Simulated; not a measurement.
# wurtzite GaN: the defect O interstitial

These are PBE, PAW (plane waves to 420 eV) values and carry that method's errors. Cell: 96 sites, 3×2×2 repeats of a cell of 8 atoms; final energies on a 2×2×2 shifted mesh. Site at the start: void with 3N nearest. Finite-size correction: monopole term and site-potential alignment. Dielectric constants: PBE linear response of the host. Host gap at this level: 1.71 eV. These values are not converged in cell size to better than tenths of an eV. The semilocal functional narrows the gap, so deep levels can fall outside it. Spin–orbit coupling is left out. Each state is the lowest found from its start.

Formation energies E_f are given with the Fermi level at the valence-band maximum. Chemical conditions: Ga-rich (Δμ(O) = -3.04 eV, bounded by beta Ga2O3; only phases computed here count, gases as isolated molecules at 0 K); N-rich (Δμ(O) = -2.45 eV, bounded by beta Ga2O3; only phases computed here count, gases as isolated molecules at 0 K). Reference phases: O: O2 molecule in a box.

The name describes the start; the neighbours show where the atoms ended.

Charges with a result: +1, 0, −1, −2. Others weren't obtained, and one of them could lie lower, also by skipping a charge.

| charge | moment (μB) | largest move off a lattice site (Å) | neighbours of the last O atom of the defect at the end (Å) | image correction with alignment (eV) | E_f, Ga-rich (eV) | E_f, N-rich (eV) | above the lowest spin state (eV) |
|---|---|---|---|---|---|---|---|
| +1 | 1.0 | 0.60 | N 1.36, Ga 1.97, Ga 1.97 | 0.24 | 4.42 | 3.83 | 0.00 |
| 0 | not spin-polarised | 0.52 | N 1.47, Ga 1.81, Ga 2.19, Ga 2.30, N 2.44, Ga 2.48, N 2.70 | 0.00 | 4.90 | 4.31 | 0.00 |
| 0 | 2.0 | 0.19 | Ga 1.96, Ga 1.98, Ga 1.99 | 0.00 | 7.10 | 6.51 | 2.20 |
| −1 | 1.0 | 0.18 | Ga 1.92, Ga 1.93, Ga 1.96 | 0.11 | 7.58 | 6.99 | 0.00 |
| −2 | not spin-polarised | 0.20 | Ga 1.90, Ga 1.91, Ga 1.91, N 2.39, N 2.39, N 2.39 | 0.53 | 8.72 | 8.13 | 0.00 |

Transition levels above the valence-band maximum: ε(+1/0) = 0.48 eV; ε(0/−1) = 2.67 eV; ε(−1/−2) = 1.15 eV. On the lower envelope of the bound states, inside the gap: (+1/0) at 0.48 eV; the others aren't thermodynamic.

Flagged in the runs: a host whose relaxation on this sampling wasn't shown to rest, a strain field that reaches the edge of the cell.
